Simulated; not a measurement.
Data:

```xyz
3
Lattice="-0.0346 3.1397 3.1731 3.1397 -0.0346 3.1731 3.1050 3.1050 0.0000" Properties=species:S:1:pos:R:3 pbc="T T T"
Mg     1.5525     1.5525     1.5946
Mg     4.6576     4.6576     4.7516
Si     0.0000     0.0000     0.0000
```

Method: PBEsol with spin-orbit coupling, rigid bands (plane waves, PAW). Condition of this run: uniaxial stress along [110] of 2 GPa (compression positive) (the target of the relaxation). How the cell was made: cell and atoms relaxed with PBEsol, then loaded as said.

### Question
Is this a good metal at this level?

### Answer
No. No gap shows, but r2SCAN opens one on the same cell, so the missing gap may be the functional's error (that test had no spin-orbit coupling). N(E_F) = 0.043 states/eV a cell at 300 K and the Drude plasma energy along the Cartesian x axis is 0.33 eV, more than ten times under that of a simple or noble metal.
